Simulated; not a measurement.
**Pressure series in LaCoO3**

The reference is LaCoO3 in the cubic perovskite structure (space group Pm-3m, No. 221; a = 3.7783 Å; ferromagnetic).

Cell and atoms are relaxed at each pressure.

The values are results of PBEsol, PAW, 420 eV (without spin-orbit coupling), not measurements.

```tsv
pressure (GPa)	volume per atom (Å³/atom)
-2	10.895
-1	?
0	10.788
0.3	10.773
0.7	10.752
1.5	10.711
5	10.543
7.5	10.431
10	10.326
```

Question: Fit the third-order Birch–Murnaghan form P(V) = (3B₀/2)[(V₀/V)^(7/3) − (V₀/V)^(5/3)]·[1 + (3/4)(B₀′ − 4)((V₀/V)^(2/3) − 1)] (squares taken in P) to the rows shown and predict the withheld row.

Answer: Least squares on the printed values gives V₀ = 10.788 Å³/atom, B₀ = 207 GPa, B₀′ = 4.6; this predicts 10.841 Å³/atom, and the run gives 10.841 Å³/atom, in agreement.

Load acts through the strain it causes; cell and atoms are relaxed under it. No phonon test of stability was made. No other phases were tried under pressure. No Hubbard U is applied and the magnetic state is the run's own (LaCoO3 ferromagnetic); small cells can't hold the antiferromagnetic order that many such compounds have, so gaps and moments can be off. Many cubic perovskites are stable only at high temperature; tilts and polar distortions were not tested.
